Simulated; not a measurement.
# O on a N site (middle of the slab) in a 2x2 cell of the 1x1 (10-10) surface of wurtzite GaN (cut with top plane Ga + N)

Host crystal: wurtzite GaN, with a band gap (PBE, scalar-relativistic without spin-orbit coupling).

All values below come from PBE (plane waves to 420 eV, PAW).

Set-up: 64 atoms, 9.3 Å thick at the start (thin: gaps and levels are the slab's own); mesh 3x2x1; 0.01 eV smearing; dipole correction on; 16 atoms held, the rest relaxed; symmetry of the start imposed; spin-polarised, no spin-orbit, no U. The starting moment vanished.

```yaml
formation energy against ½ N2(g), ½ O2(g): -1.42 eV
change_of_the_step_from_the_bottom_to_the_top_vacuum_level_against_the_clean_slab: -0.035 eV
energy_released_by_relaxation: 0.32 eV
magnetic_moment_of_the_cell: 0.00 μB
largest_move_of_a_host_atom: 0.13 Å
```
